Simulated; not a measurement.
We look at the energy change from cell B to cell A (Sr taken out, Rb put in, in a slab cell with seven atoms a plane). Reaction: cell B + Rb (bcc) → cell A + Sr (fcc). A negative value means that the right-hand side lies lower.

Cell A: a slab of Si3N4 (P6₃/m) cut along (0001), 43 atoms, hexagonal cell of 7.66 Å (50.9 Å²), symmetry P1 within 0.02 Å, 9.5 Å thick under 17 Å of vacuum, in-plane vectors held at the crystal's; planes from bottom to top: Si3N4 × 6 | Rb, its two faces unlike (dipole correction applied); added, foreign or displaced atoms, above the top plane: Rb bound to 3 N at 2.93–3.00 Å and 3 Si at 3.24–3.58 Å; spin state with PBE: net moment 1.0 μB a cell, k-point mesh 4×4×1.
```xyz
43
Lattice="7.6639 0.0000 0.0000 -3.8320 6.6371 0.0000 0.0000 0.0000 26.2269" Properties=species:S:1:pos:R:3 pbc="T T T"
Si    -1.3511     5.4315     9.5635
Si     5.3788     1.4016     8.4528
Si     2.4532     1.3210     8.4529
Si     1.6512     5.1293     9.5573
Si    -0.1123     2.6813     9.5950
Si     3.8479     3.8906     8.4378
N      0.0634     4.4165     9.6138
N      3.8930     2.2013     7.9661
N      4.9243     4.3403     9.6917
N     -0.9111     2.1981     8.1794
N     -1.3801     6.3728     8.1572
N      5.2387     0.2386     9.6999
N      1.5272     2.0238     9.7096
N      2.4745     4.6838     8.1460
Si    -1.3573     5.4261    12.5358
Si     5.3329     1.1813    11.1973
Si     2.2976     1.4728    11.2048
Si     1.6553     5.1210    12.5234
Si    -0.1058     2.6543    12.6115
Si     4.0672     3.9364    11.1840
N      0.0618     4.4067    12.6129
N      3.8984     2.1933    11.1467
N      4.8662     4.4342    12.6431
N     -0.8973     2.1732    11.1311
N     -1.3988     6.3716    11.0961
N      5.3540     0.2234    12.6415
N      1.4748     1.9113    12.6641
N      2.4932     4.6854    11.0833
Si    -1.3917     5.1604    15.2264
Si     5.3281     1.1705    14.1762
Si     2.2908     1.4798    14.2047
Si     1.4185     5.2375    15.1865
Si    -0.0684     2.5575    15.5679
Si     4.0641     3.9169    14.1676
N      0.0483     4.3885    15.7775
N      3.8999     2.1802    14.1918
N      4.8212     4.5150    15.5875
N     -0.9749     2.2657    14.0726
N     -1.2466     6.3637    14.0277
N      5.4120     0.1718    15.5724
N      1.4302     1.8295    15.6127
N      2.4199     4.5346    14.0048
Rb    -3.8104     6.5620    17.4475
```

Cell B: a slab of Si3N4 (P6₃/m) cut along (0001), 43 atoms, hexagonal cell of 7.66 Å (50.9 Å²), symmetry P1 within 0.02 Å, 8.8 Å thick under 17 Å of vacuum, in-plane vectors held at the crystal's; planes from bottom to top: Si3N4 × 6 | Sr, its two faces unlike (dipole correction applied); added, foreign or displaced atoms, above the top plane: Sr bound to 4 N at 2.52–2.86 Å and 3 Si at 3.07–3.29 Å; spin state with PBE: run without spin, k-point mesh 4×4×1.
```xyz
43
Lattice="7.6639 0.0000 0.0000 -3.8320 6.6371 0.0000 0.0000 0.0000 26.0071" Properties=species:S:1:pos:R:3 pbc="T T T"
Si    -1.3352     5.4993     9.5939
Si     5.3951     1.4660     8.4032
Si     2.4743     1.3790     8.4136
Si     1.6692     5.2001     9.5572
Si    -0.0983     2.7567     9.5324
Si     3.8698     3.9544     8.4363
N      0.0834     4.4842     9.6076
N      3.9089     2.2702     7.9321
N      4.9378     4.4100     9.6937
N     -0.9023     2.2749     8.1216
N     -1.3422     6.4237     8.1687
N      5.2548     0.3133     9.6623
N      1.5324     2.0826     9.6548
N      2.4937     4.7455     8.1502
Si    -1.3824     5.5182    12.6466
Si     5.3265     1.2698    11.1404
Si     2.3047     1.5277    11.1438
Si     1.6698     5.2290    12.5437
Si    -0.1055     2.7825    12.5010
Si     4.0719     4.0174    11.1859
N      0.0750     4.5144    12.6288
N      3.8942     2.2719    11.1049
N      4.8769     4.4751    12.6453
N     -0.9050     2.2612    11.0621
N     -1.3955     6.4282    11.1312
N      5.3435     0.3351    12.6000
N      1.4704     2.0386    12.5662
N      2.5037     4.7819    11.0967
Si    -1.6124     5.6511    15.8513
Si     5.3356     1.2862    14.0871
Si     2.2519     1.5204    14.0617
Si     1.4355     5.4116    15.2803
Si     0.1168     2.9556    15.2072
Si     4.0963     4.0452    14.1875
N      0.0665     4.5429    15.8166
N      3.8680     2.2686    14.1596
N      4.8697     4.3713    15.6540
N     -0.9345     2.3432    13.9951
N     -1.4300     6.4422    14.1070
N      5.3215     0.3970    15.5617
N      1.5080     2.1408    15.4919
N      2.4668     4.7747    14.0503
Sr    -3.9682     1.9937    16.7310
```

Reference: Sr (fcc, Fm-3m), 1 atom in the cell, k-point mesh 18×18×18 on the run's own vectors. Conventional cell: a = 6.0386 Å, b = 6.0386 Å, c = 6.0386 Å, α = 90.00°, β = 90.00°, γ = 90.00°.

Reference: Rb (bcc, Im-3m), 1 atom in the cell, k-point mesh 16×16×16 on the run's own vectors. Conventional cell: a = b = c = 5.6684 Å, α = β = γ = 90.00°.

Computed with an electronic-structure code (plane waves, PAW), the program's default PAW set, cutoff 420 eV, 500 eV for r2SCAN. The structures are at rest with PBE, within the held lattices; other levels are single points on them. HSE06 runs on coarser k-point meshes, mended by the PBE difference between the two meshes. Some cells are metallic or hold partly filled levels, where a hybrid on a coarse mesh is less sure. Neutral cells; Fermi-Dirac smearing of at most 0.10 eV in the solids, energies taken to zero width. The lattices are those relaxed with PBE, so at other levels the solids can be strained, which adds to the spread. Larger cells are relaxed on a coarser mesh till forces fall under 0.03 eV/Å, which some starts already meet. A dispersion term (D3(BJ), or D4 for r2SCAN) was computed beside these levels and is taken off wherever the name lacks it. No zero-point or thermal terms. The structures are the rest points that the relaxations reached, not proven lowest. No search over spin orders was made beyond those shown. No correction for cell size.

What value does r2SCAN give?

1.37 eV, for cell B + Rb (bcc) → cell A + Sr (fcc).

What do the other levels give, and how wide is the spread?


| Method | value (eV) | less r2SCAN |
|---|---|---|
| PBE | 1.47 | 0.10 |
| HSE06 | 1.44 | 0.07 |

The levels shown span 0.10 eV, from r2SCAN (1.37) to PBE (1.47).

The program is an electronic-structure code.
